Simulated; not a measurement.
A periodic model of amorphous Ca₂₄Al₂₈O₆₄, which holds less oxygen than Ca²⁺, Al³⁺ and O²⁻ would need, so that excess electrons fill levels above the O 2p band:

```
Al7Ca6O16
1.0
   11.38366     0.03948    -0.08962
    0.03948    11.45014    -0.12802
   -0.08962    -0.12802    12.05265
Ca Al O
24 28 64
Cartesian
  6.59854   4.47089   5.05009
  4.46441   9.88383   3.30301
  7.80741   8.15487   9.09571
  7.27731   7.14910   2.64273
  8.69217   3.24986  11.38059
  8.81946   0.96895   8.91164
  3.26865   4.05246  10.30815
  5.30185   6.18090   7.33969
  8.63283   2.07003   5.86603
 10.63320   0.65455   0.70907
  0.80501   5.79985   1.99259
 10.07984   8.88799   3.31093
  0.77566   3.36380   7.53705
  6.56240   8.97366   5.53484
  3.94248   7.34874   0.99811
  1.43436  10.37736   7.41818
  0.73089   7.13168   5.30852
  1.62240   0.08456   2.93385
  5.26105   1.62824   3.37933
 10.88280   6.42561   9.12529
  2.55541   3.78363   3.91989
  2.98010  10.85299  11.64666
  5.71551   1.61664  11.85859
  7.91371  11.26735   3.57218
  5.59637   0.95933   6.41316
  9.98017   9.85204   6.78043
  8.56490   4.37782   7.77717
  5.15776   4.38686   1.67546
 10.93654   2.91354   3.17202
  8.64552   6.98049   6.38204
  2.35897   2.46231   1.06661
  4.01167   3.57298   6.67306
  9.11091   6.27517  11.84868
  6.01106   5.17533  10.96805
  2.76410   1.01664   5.64252
  6.34507   2.96599   8.63400
  1.22041   1.57072  10.30525
  5.82030  10.45970   9.67256
  1.78861   7.63425  10.82230
  9.58135   5.14203   4.45165
  8.00739  10.86399  11.18444
  6.45177   9.98074   1.03826
 11.17157  10.14678   9.94459
  0.27632   3.80047  11.31639
  1.18623   8.69379   1.66986
  9.67897   8.95887   0.16569
 10.90445   0.41321   4.93165
  4.39131   7.82616   9.51368
  2.32789   6.11735   8.19702
  8.03124   3.26568   2.56926
  4.21757   6.29981   4.14682
  3.62511   1.08309   8.54892
  6.84504   1.39136   7.64830
  8.21051   9.95900   0.66637
  0.99549  11.24581  10.62944
  3.40445   7.51383   8.06534
  9.61832   2.70766   1.93567
  1.88689   6.10745   9.94879
  5.48363   6.42045   9.80140
  2.65982   9.67578   1.79243
  4.44822   0.12374   9.75718
  6.59870   3.29571   1.45806
  6.22575  11.22796   5.13110
 10.56971   2.14175   4.72530
 10.39063   5.08865  11.39975
  6.63051   4.32243   7.47844
  1.86743   1.13358   8.62557
  8.86000   6.19341   8.01470
  4.82106   5.32293   0.19047
  8.26776   4.91545   3.25769
  7.62610   5.38343  11.62880
  9.54710  11.30410   5.79834
 10.71737  11.18317   3.19039
  8.82117   4.37630   5.89038
  9.29799   7.69174  10.76503
  2.49556   2.76590   6.00732
  4.32361   5.05992   5.49443
  1.61411   7.40609   0.48892
  7.85676   9.04820   3.70974
  0.83351   5.90636   7.31259
  0.04438   9.08076   6.18729
  1.10545   3.43912   9.77204
  8.15265   3.18338   9.15837
  4.53452   2.55634   8.21195
  6.05222  11.29430   2.12130
  9.33365   7.42411   1.25364
  6.97488   6.74538   5.87897
  3.43473   0.50650   4.10794
  3.36750   4.72809   7.95219
 11.14349   9.57826   0.97210
 11.10731   4.64620   3.66563
  1.57132   4.08259   0.54590
  7.96203   1.14922  11.48239
  0.64750   7.84698   3.11182
  1.16598   2.39535   2.70863
  8.62826   8.71035   6.96798
  0.55520   8.51941   9.93010
 10.97911   2.16220  11.19899
  1.17736   0.21631   5.67061
  5.76973   3.48620  10.36197
  4.62536   7.97138   4.50281
  9.76956  10.38773  10.99828
  5.13331   2.50996   5.59313
 10.59922  10.58975   8.31240
  3.42061   8.39362  10.88927
  3.87588   0.30849   6.91592
  5.99357  10.55979  11.47753
  7.49041   2.24029   3.90006
  5.43883   5.57803   2.97650
  2.79404   1.90746  11.30103
  5.60539   8.92659   8.87872
  5.70620   8.50164   1.52170
  3.88129   3.17042   2.03114
  9.80160   6.81020   5.01930
  7.58827  10.54790   9.46023
  2.68013   5.93046   3.35173
```

Level of theory: PBE, scalar-relativistic without spin-orbit coupling (plane waves to 420 eV, PAW). Neutral PBE cell, which sets pressure and energy: sampling: a 2×2×2 Γ-centred mesh; Fermi-Dirac width 0.1 eV; no spin polarisation.

It comes from a melt-quench run on a machine-learned potential (CHGNet), relaxed afterwards by DFT. O atoms were pushed apart under 1.9 Å during the dynamics, to hinder bonds among them. The hot cell started wider than the set density and was brought back towards it in steps. It is the lowest in DFT energy of 3 quenches. It is a model cell: composition and starting density were chosen by hand, and all elements were melted together. No dispersion term was used. The simulated quench is rapid and tends to freeze in more defects than a deposited or slowly cooled glass has. A cell of this size samples the disorder only roughly. Volume and shape were free in the relaxation.

Problem. Give the pressure and the spacing of the highest filled and lowest empty levels.

Solution. 
```yaml
Pressure on a 2×2×2 Γ-centred mesh: -0.05 GPa
Largest force and stress component on that mesh (the relaxation ran on one k-point at (1/4, 1/4, 1/4)): 0.03 eV/Å and 0.1 GPa
Gap on a 2×2×2 Γ-centred mesh (PBE): 0.69 eV
Gap at the zone centre (PBE, separate self-consistent run on this k-point alone): 0.90 eV
Distance between the nearest levels spread over more than a fifth of the atoms or a third of the atoms of their main element (six at least) (PBE, zone centre): 0.90 eV
```

Problem. At PBE and the zone centre, how localised are the states just below and above the Fermi level (participation number: the atoms over which a state spreads)?

Solution. The highest filled state is spread over 15.8 atoms' worth, largest on Al27, with weights by element (charge in smoothed Voronoi cells) Ca 0.39, O 0.34, Al 0.27. The lowest empty state is spread over 68.8 atoms' worth, largest on Al27, with weights by element (charge in smoothed Voronoi cells) O 0.49, Ca 0.31, Al 0.20.

Neighbours within Ca-Ca 3.87 Å, Ca-Al 3.27 Å, Ca-O 3.12 Å, Al-Al 2.66 Å, Al-O 2.20 Å, O-O 1.58 Å count as bonded. Two cations that share two anions don't count as bonded, nor two that share one unless they lie closer than Ca-Ca 3.77 Å, Ca-Al 3.18 Å, Al-Al 2.59 Å.
